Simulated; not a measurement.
A 63-atom cell of C vacancy + Al on the Ti site in rock-salt TiC, charge 0, off equilibrium (a step of a relaxation). All values below come from PBE, PAW (plane waves to 420 eV). 4×4×4 shifted k-points, no spin polarisation. The relaxation began from host sites. No random moves were made, so the site's symmetry is held.

```
63
Lattice="8.666 0.000 0.000 0.000 8.666 0.000 0.000 0.000 8.666" Properties=species:S:1:pos:R:3 pbc="T T T"
Al     0.000     0.000     0.000
Ti     0.000     2.167     2.167
Ti     2.167     0.000     2.167
Ti     2.167     2.167     0.000
C      0.000     2.167     0.000
C      2.167     0.000     0.000
C      2.167     2.167     2.167
Ti     0.000     0.000     4.333
Ti     0.000     2.167     6.500
Ti     2.167     0.000     6.500
Ti     2.167     2.167     4.333
C      0.000     0.000     6.500
C      0.000     2.167     4.333
C      2.167     0.000     4.333
C      2.167     2.167     6.500
Ti     0.000     4.333     0.000
Ti     0.000     6.500     2.167
Ti     2.167     4.333     2.167
Ti     2.167     6.500     0.000
C      0.000     4.333     2.167
C      0.000     6.500     0.000
C      2.167     4.333     0.000
C      2.167     6.500     2.167
Ti     0.000     4.333     4.333
Ti     0.000     6.500     6.500
Ti     2.167     4.333     6.500
Ti     2.167     6.500     4.333
C      0.000     4.333     6.500
C      0.000     6.500     4.333
C      2.167     4.333     4.333
C      2.167     6.500     6.500
Ti     4.333     0.000     0.000
Ti     4.333     2.167     2.167
Ti     6.500     0.000     2.167
Ti     6.500     2.167     0.000
C      4.333     0.000     2.167
C      4.333     2.167     0.000
C      6.500     0.000     0.000
C      6.500     2.167     2.167
Ti     4.333     0.000     4.333
Ti     4.333     2.167     6.500
Ti     6.500     0.000     6.500
Ti     6.500     2.167     4.333
C      4.333     0.000     6.500
C      4.333     2.167     4.333
C      6.500     0.000     4.333
C      6.500     2.167     6.500
Ti     4.333     4.333     0.000
Ti     4.333     6.500     2.167
Ti     6.500     4.333     2.167
Ti     6.500     6.500     0.000
C      4.333     4.333     2.167
C      4.333     6.500     0.000
C      6.500     4.333     0.000
C      6.500     6.500     2.167
Ti     4.333     4.333     4.333
Ti     4.333     6.500     6.500
Ti     6.500     4.333     6.500
Ti     6.500     6.500     4.333
C      4.333     4.333     6.500
C      4.333     6.500     4.333
C      6.500     4.333     4.333
C      6.500     6.500     6.500
```

### Question
Which atoms (counted from 1) feel the largest forces, and how much energy is released by the end of this relaxation?

### Answer

```
atom     Fx     Fy     Fz  size (eV/Å)
----  -----  -----  -----  -----------
Ti8    0.00   0.00   2.14         2.14
Ti2    0.00   1.72  -0.48         1.78
Ti3    1.72   0.00  -0.48         1.78
Ti17   0.00  -1.72  -0.48         1.78
Ti34  -1.72   0.00  -0.48         1.78
Al1    0.00   0.00  -0.91         0.91
```
Relaxation lowers the energy by 0.58 eV.
